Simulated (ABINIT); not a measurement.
Worked example: self-consistent single point of HgTe (F-43m, 2 atoms in the cell) in ABINIT.

Method: LDA (PW92), norm-conserving pseudopotentials (PseudoDojo nc-sr-04 LDA standard) (plane waves; ABINIT).

```xyz
2
Lattice="0.0000 3.3453 3.3453 3.3453 0.0000 3.3453 3.3453 3.3453 0.0000" Properties=species:S:1:pos:R:3 pbc="T T T"
Hg     0.0000     0.0000     0.0000
Te     1.6726     1.6726     1.6726
```

Reference input (self-consistent single point, DFT, PBE, plane waves, norm-conserving pseudopotentials (PseudoDojo nc-sr-05 PBE standard)): pseudos = [Hg.upf, Te.upf]; ecut = 41 Ha; ixc = 11; occopt = 7; tsmear = 0.00734986 Ha; ngkpt = 7 7 7; nshiftk = 1; shiftk = 0 0 0; potentials = PseudoDojo nc-sr-05 PBE standard; nband = 24; kptopt = 1; nstep = 100. This run's input differs from it in these lines:

```diff
@@ -1,2 +1,2 @@
-# HgTe, PseudoDojo nc-sr-05 PBE standard
+# HgTe, PseudoDojo nc-sr-04 LDA standard
 pp_dirpath "./"
@@ -17,3 +17,3 @@
 ecut 41
-ixc 11
+ixc 7
 occopt 7
```

Its files differ too (potentials: PseudoDojo nc-sr-05 PBE standard → PseudoDojo nc-sr-04 LDA standard).

The program printed (abridged):

```
--- !BeginCycle
solver: {iscf: 7, nstep: 100, nline: 4, wfoptalg: 0, }
tolerances: {tolvrs: 1.00E-12, }
...

     iter   Etot(hartree)      deltaE(h)  residm     vres2
 ETOT  1  -270.89455605101    -2.709E+02 6.562E-01 1.980E+02
 ETOT  2  -271.27745250278    -3.829E-01 2.380E-02 6.765E+01
 ETOT  3  -271.28500539140    -7.553E-03 3.840E-03 6.670E-01
 ETOT  4  -271.28508540181    -8.001E-05 1.347E-03 8.514E-02
 ETOT  5  -271.28509636715    -1.097E-05 1.515E-03 5.802E-03
   [... 3 lines left out ...]
 ETOT  9  -271.28509651296    -2.098E-11 2.858E-04 3.781E-08
 ETOT 10  -271.28509651297    -8.299E-12 9.299E-05 4.126E-10
 ETOT 11  -271.28509651297    -1.251E-12 1.490E-04 3.106E-12
 ETOT 12  -271.28509651298    -1.404E-11 6.715E-05 2.067E-14
 At SCF step   12       vres2   =  2.07E-14 < tolvrs=  1.00E-12 =>converged.

 Cartesian components of stress tensor (hartree/bohr^3)
  sigma(1 1)=  1.41251519E-04  sigma(3 2)=  0.00000000E+00
  sigma(2 2)=  1.41251519E-04  sigma(3 1)=  0.00000000E+00
  sigma(3 3)=  1.41251519E-04  sigma(2 1)=  0.00000000E+00

 ----iterations are completed or convergence reached----

 reduced coordinates (array xred) for    2 atoms
       0.000000000000      0.000000000000      0.000000000000
       0.250000000000      0.250000000000      0.250000000000
 cartesian forces (eV/Angstrom) at end:
    1      0.00000000000000    -0.00000000000000     0.00000000000000
    2     -0.00000000000000     0.00000000000000    -0.00000000000000
 frms,max,avg= 1.7111588E-29 1.7111588E-29   0.000E+00  0.000E+00  0.000E+00 e/A
   [... lines left out ...]
 Fermi (or HOMO) energy (eV) =   3.46613   Average Vxc (eV)=  -9.20266
   [... lines left out ...]
total_energy        : -2.71285096512983E+02
total_energy_eV     : -7.38204289671193E+03
band_energy         : -3.49816387211279E+01
...

-Cartesian components of stress tensor (GPa)         [Pressure= -4.1558E+00 GPa]
- sigma(1 1)=  4.15576245E+00  sigma(3 2)=  0.00000000E+00
- sigma(2 2)=  4.15576245E+00  sigma(3 1)=  0.00000000E+00
- sigma(3 3)=  4.15576245E+00  sigma(2 1)=  0.00000000E+00

 Calculation completed.
```

The run converged in 12 iterations. Against the reference run the pressure goes from -0.63 to -4.16 GPa.

The starting cell comes from a database of computed structures (which also holds hypothetical and non-ambient phases and stackings), without a prior relaxation at this level. Its lattice was rescaled by a random factor within 2.5 % of one. With a pressure of about -4 GPa the cell is away from its equilibrium volume at this level. The run gives no clean gap (levels at the Fermi energy touch, overlap or are partly filled at this smearing), which alone does not show that the compound is a metal.

Cost on one core of a shared machine: roughly 2 min.
